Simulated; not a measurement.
Input:

```yaml
crystal:
  lattice:
    - [3.57561, 0.00000, 0.00000]
    - [0.00000, 3.57584, 0.00000]
    - [0.00000, 0.00000, 10.34268]
  atoms:
    - { symbol: Hf, position: [0.00000, 0.00000, 0.87533] }
    - { symbol: Zr, position: [0.00000, 0.00000, 0.37468] }
    - { symbol: Hf, position: [0.50000, 0.50000, 0.12467] }
    - { symbol: Zr, position: [0.50000, 0.50000, 0.62532] }
    - { symbol: O, position: [0.00000, 0.50000, 0.97523] }
    - { symbol: O, position: [0.00000, 0.50000, 0.47559] }
    - { symbol: O, position: [0.00000, 0.50000, 0.22450] }
    - { symbol: O, position: [0.00000, 0.50000, 0.72631] }
    - { symbol: O, position: [0.50000, 0.00000, 0.02477] }
    - { symbol: O, position: [0.50000, 0.00000, 0.52441] }
    - { symbol: O, position: [0.50000, 0.00000, 0.27369] }
    - { symbol: O, position: [0.50000, 0.00000, 0.77550] }
```

No spin polarisation.

The values are results of an electronic-structure code, PBEsol, PAW, cutoff 420 eV, no spin-orbit coupling, not measurements. Γ-centred 9×9×4 mesh, Fermi–Dirac width 0.05 eV.

Q: Predict the valence-band top at Γ (three highest levels, from the VBM).

A: 0.00, -0.01, -0.09 eV.

Q: Estimate the band gap.

A: 4.17 eV.

Q: Predict the gap character (in this cell's own zone, which can be folded).

A: Direct at Γ.

Each cell is one ordered arrangement of few atoms, which overstates ordering effects compared with a random alloy. Spin-orbit coupling, missing from the scalar runs, can matter with Hf. No phonon test of stability was made. The cell was made from ZrO2 by this change: x(Hf) = 0.5, 12 atoms, Pmmn.
